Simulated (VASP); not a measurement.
NaI: stress against strain

NaI (rock salt, Fm-3m, 32.707 Å³/atom and stress up to 0.07 GPa in the relaxed cell, cube axes along x, y and z) under a strain ε along a cube axis (axis z), the other axes held. PBEsol in VASP (plane waves, PAW), 480 eV, 8×8×8 Γ-centred mesh, Gaussian smearing 0.05 eV; ions are relaxed, or left where forces stay under 0.02 eV/Å, within the symmetry of each cell. Stress is positive for a compressed cell.

Here s stands for strain and y for stress zz.

| strain (%) | stress zz (GPa) |
|---|---|
| -3.00 | ? |
| -1.50 | 0.68 |
| -1.00 | 0.47 |
| -0.50 | 0.26 |
| 0.00 | 0.07 |
| 0.50 | -0.11 |
| 1.00 | -0.28 |
| 1.50 | -0.43 |

Problem. Fit y against s with a straight line, and predict the withheld value at s = -3.00.

Solution. Means: s 0, y 0.094. About the means, the sum of products is -2.6000 and the sum of squares of s is 7.0000; the slope is their ratio. Least squares gives y = 0.094 - 0.3714·s. Residuals (row less fit): 0.029, 0.005, -0.020, -0.024, -0.018, -0.003, 0.033; standard error 0.026 (degrees of freedom: 5). The slope gives the elastic constant C11 = 37.1 ± 1.0 GPa (± standard error of the fit, which holds the terms cut off). At the withheld row, y = 0.094 - 0.3714 × (-3.0) = 1.208 GPa. The calculation gives 1.43 GPa, 0.222 GPa above the prediction (11.9 % of the range of y in the table). The row lies outside the fitted rows, so this is an extrapolation. From the scatter of the fitted rows alone, a prediction at this place has a standard error of 0.040 GPa, so the miss is 5.5 times that.

A polynomial of degree 2 through the 12 other runs of the series gives 1.41 there, so most of the miss is curvature that the fit leaves out. Spin-orbit coupling is left out, which can shift these values for the heavy elements here. Rows are the converged runs of the series near zero and its far end, less any whose ions stayed unrelaxed beside relaxed ones; series whose fitted rows scatter by over a few per cent of the range, as at a crossing or softening among them, aren't shown in this form. Most that stay on the fit to the last digits aren't either.
